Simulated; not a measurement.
Most stable of the computed structures of the (113) surface of germanium against the chemical potentials. Δμ(H) counts from half an H2 molecule at 0 K. Candidates: unpaired: 0 pairs of surface atoms bonded, no caps (1 Ge–Ge bonds formed); 1 pair of surface atoms bonded, no caps [spin start, no net moment]; 1 pair of surface atoms bonded, H on 3 of 4 dangling bonds, none on a paired Ge at depth 0.0 Å [spin, 0.9 μB a cell]; 1 pair of surface atoms bonded, H on both atoms of one pair (paired Ge at depth 0.0 Å) alone; 1 pair of surface atoms bonded, H on every dangling bond; 1 pair of surface atoms bonded, H on all but both atoms of one pair (paired Ge at depth 0.0 Å); unpaired: 0 pairs of surface atoms bonded, H on every dangling bond (like Ge atoms level; the two H on each top GeH2 differ in height by 1.0 Å); 1 pair of surface atoms bonded, H on 3 of 4 dangling bonds, none on a one-bond Ge at depth 0.4 Å [spin, 1.0 μB a cell]. Reservoirs: Ge: germanium. These are constructed structures in small cells; real faces may alloy, dewet or reconstruct in larger ones, and not all known structures of the face are among them. Slabs of about 14 Å with all that they carry, Fermi-Dirac smearing of 0.025 eV. Bottom of the slabs: built like the top, H on every dangling bond, free. Relaxed from the named starts with such symmetry as they have, on meshes of like density; energies extrapolated to zero smearing; no spin-orbit coupling, no U. Spin-polarised runs, if any, are marked in brackets, and their order is one that fits the cell; the others ran without spin.

Computed with PBE (plane waves to 420 eV, PAW).

```
Δμ(H) (eV)                                          lowest structure
----------  --------------------------------------------------------
-2.0                         1 pair of surface atoms bonded, no caps
-1.5                         1 pair of surface atoms bonded, no caps
-1.0                                                               ?
-0.5                                                               ?
0.0         1 pair of surface atoms bonded, H on every dangling bond
```

Task: What belongs in the gaps?

Result: 
- -1.0, lowest structure: 1 pair of surface atoms bonded, no caps
- -0.5, lowest structure: 1 pair of surface atoms bonded, no caps
